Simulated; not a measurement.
Cell and atoms of amorphous In9Ga9Zn9O38Sn: The frame is taken from the quench, at a set temperature of 300 K (mean kinetic temperature of the stretch 329 K), run with the CHGNet potential and a short-range wall. O atoms were pushed apart under 1.9 Å during the dynamics, to hinder bonds among them. The volume is set by the preparation, not predicted. It is a model cell: composition and starting density were chosen by hand, and all elements were melted together. The stretch lasted under a few ps.

```yaml
crystal:
  lattice:
    - [9.42045, 0.00000, 0.00000]
    - [0.00000, 9.42045, 0.00000]
    - [0.00000, 0.00000, 9.42045]
  atoms:
    - { symbol: In, position: [0.44364, 0.19185, 0.67171] }
    - { symbol: In, position: [0.07466, 0.68361, 0.66671] }
    - { symbol: In, position: [0.68889, 0.72878, 0.46262] }
    - { symbol: In, position: [0.44775, 0.76931, 0.72497] }
    - { symbol: In, position: [0.97664, 0.66030, 0.28565] }
    - { symbol: In, position: [0.89993, 0.53837, 0.98927] }
    - { symbol: In, position: [0.67313, 0.46185, 0.76461] }
    - { symbol: In, position: [0.20945, 0.31217, 0.44210] }
    - { symbol: In, position: [0.78437, 0.97293, 0.23495] }
    - { symbol: Ga, position: [0.53209, 0.03507, 0.96370] }
    - { symbol: Ga, position: [0.91165, 0.04694, 0.56320] }
    - { symbol: Ga, position: [0.37710, 0.45326, 0.93078] }
    - { symbol: Ga, position: [0.25025, 0.74698, 0.01618] }
    - { symbol: Ga, position: [0.14688, 0.99658, 0.23754] }
    - { symbol: Ga, position: [0.91374, 0.26297, 0.25257] }
    - { symbol: Ga, position: [0.85799, 0.15849, 0.89526] }
    - { symbol: Ga, position: [0.61660, 0.28104, 0.10260] }
    - { symbol: Ga, position: [0.17571, 0.98796, 0.84486] }
    - { symbol: Zn, position: [0.10046, 0.32066, 0.76582] }
    - { symbol: Zn, position: [0.23741, 0.20149, 0.03522] }
    - { symbol: Zn, position: [0.89178, 0.40644, 0.54811] }
    - { symbol: Zn, position: [0.18944, 0.47130, 0.15431] }
    - { symbol: Zn, position: [0.24544, 0.98972, 0.56539] }
    - { symbol: Zn, position: [0.56924, 0.37671, 0.40639] }
    - { symbol: Zn, position: [0.60175, 0.69053, 0.06809] }
    - { symbol: Zn, position: [0.47418, 0.04635, 0.35273] }
    - { symbol: Zn, position: [0.77201, 0.83384, 0.82548] }
    - { symbol: O, position: [0.97136, 0.43889, 0.18558] }
    - { symbol: O, position: [0.96525, 0.20808, 0.44304] }
    - { symbol: O, position: [0.75732, 0.73325, 0.20999] }
    - { symbol: O, position: [0.06353, 0.95080, 0.63475] }
    - { symbol: O, position: [0.21863, 0.19790, 0.63422] }
    - { symbol: O, position: [0.42411, 0.34494, 0.09345] }
    - { symbol: O, position: [0.53146, 0.57593, 0.42910] }
    - { symbol: O, position: [0.52446, 0.85146, 0.38244] }
    - { symbol: O, position: [0.67509, 0.50513, 0.99898] }
    - { symbol: O, position: [0.06516, 0.14250, 0.88638] }
    - { symbol: O, position: [0.90020, 0.62046, 0.48813] }
    - { symbol: O, position: [0.09063, 0.46716, 0.60429] }
    - { symbol: O, position: [0.27197, 0.93762, 0.37083] }
    - { symbol: O, position: [0.21548, 0.52039, 0.35125] }
    - { symbol: O, position: [0.58815, 0.85568, 0.92693] }
    - { symbol: O, position: [0.80964, 0.03850, 0.74491] }
    - { symbol: O, position: [0.71137, 0.30627, 0.27307] }
    - { symbol: O, position: [0.20634, 0.79251, 0.83189] }
    - { symbol: O, position: [0.38929, 0.71127, 0.16572] }
    - { symbol: O, position: [0.35608, 0.09351, 0.88111] }
    - { symbol: O, position: [0.44297, 0.97073, 0.64825] }
    - { symbol: O, position: [0.09428, 0.65479, 0.08888] }
    - { symbol: O, position: [0.20812, 0.95515, 0.05429] }
    - { symbol: O, position: [0.19403, 0.39216, 0.94031] }
    - { symbol: O, position: [0.40809, 0.64218, 0.91525] }
    - { symbol: O, position: [0.28421, 0.72591, 0.57842] }
    - { symbol: O, position: [0.91187, 0.68782, 0.82920] }
    - { symbol: O, position: [0.43002, 0.23051, 0.44460] }
    - { symbol: O, position: [0.57301, 0.06533, 0.16202] }
    - { symbol: O, position: [0.88907, 0.13584, 0.09890] }
    - { symbol: O, position: [0.99384, 0.89105, 0.27270] }
    - { symbol: O, position: [0.64598, 0.19877, 0.93050] }
    - { symbol: O, position: [0.69930, 0.34724, 0.57491] }
    - { symbol: O, position: [0.15040, 0.19920, 0.23461] }
    - { symbol: O, position: [0.46715, 0.38437, 0.78016] }
    - { symbol: O, position: [0.76581, 0.96527, 0.46428] }
    - { symbol: O, position: [0.87996, 0.35314, 0.83437] }
    - { symbol: O, position: [0.66372, 0.67971, 0.68565] }
    - { symbol: Sn, position: [0.35507, 0.70691, 0.37375] }
```

All values below come from PBE, scalar-relativistic without spin-orbit coupling (plane waves to 420 eV, PAW). Sampling: the zone centre alone; Fermi-Dirac width 0.02 eV; no spin polarisation.

**Question.** What static pressure (without the ions' kinetic part) does the frame have on this sampling and cutoff?

**Answer.** 2.23 GPa

**Question.** Which atoms bear the largest forces, and how large is the r.m.s. force component?

**Answer.** Ga13 (2.08 eV/Å along [0.59, 0.37, 0.72]), O62 (2.02 eV/Å along [0.17, -0.30, -0.94]), Sn66 (1.89 eV/Å along [0.97, -0.12, 0.19]), O39 (1.69 eV/Å along [-0.16, -0.79, 0.59]), O31 (1.68 eV/Å along [-0.03, -0.90, 0.43]), Ga17 (1.64 eV/Å along [-0.48, 0.62, 0.63]), O59 (1.61 eV/Å along [0.44, -0.51, -0.74]), In4 (1.51 eV/Å along [0.41, -0.70, 0.58]). The r.m.s. component is 0.58 eV/Å.
